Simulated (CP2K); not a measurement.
A short convergence ladder for Si (Fd-3m, 2 atoms in the cell)

```
Si
1.0
    3.82878     0.00000     0.00000
    1.91439     3.31582     0.00000
    1.91439     1.10527     3.12618
Si
2
Direct
  0.00000   0.00000   0.00000
  0.25000   0.25000   0.25000
```

Base method: PBEsol, GPW, DZVP-MOLOPT-SR-GTH basis, GTH-PBE potentials (GTH_POTENTIALS) in CP2K.

Base settings: CUTOFF = 400 Ry; REL_CUTOFF = 60 Ry; SMEAR/METHOD = FERMI_DIRAC; ELECTRONIC_TEMPERATURE = 116.05 K; KPOINTS/SCHEME = MONKHORST-PACK 4 4 4; GAMMA_CENTERED = T; XC_FUNCTIONAL = PBE:PBESOL; Si/BASIS_SET = DZVP-MOLOPT-SR-GTH; Si/POTENTIAL = GTH-PBE-q4; METHOD = GPW.

**The size of a vacancy's supercell**

On Si (Fd-3m, 4 atoms in the cell), and larger cells.

Steps: 2 x 1 x 1 supercell, one Si atom taken out, nothing relaxed; 2 x 2 x 1 supercell, one Si atom taken out, nothing relaxed; then 2 x 2 x 2, 3 x 2 x 2 and 3 x 3 x 2. The k-mesh is thinned in proportion down to 2 x 2 x 2 at 16 atoms and stays there for the larger cells, which are thus sampled more densely. The last two steps therefore mix the effects of cell size, cell shape and k-mesh.

Only quantities that move along the ladder and can be compared are tabulated.

```csv
atoms,unrelaxed vacancy energy (eV)
4,2.615
8,2.421
16,2.339
24,2.820
36,3.167
```

Smallest size that holds the unrelaxed vacancy energy within 0.1 eV: not settled: the last two steps still differ by 0.35 eV, over half the tolerance, so the ladder does not show it.

On the base run: the starting cell has typed, rounded lattice constants, without a prior relaxation at this level. Its lattice was rescaled by up to half a per cent. Values carry the incompleteness of an atom-centred basis. The potentials were made for another functional than the one used.
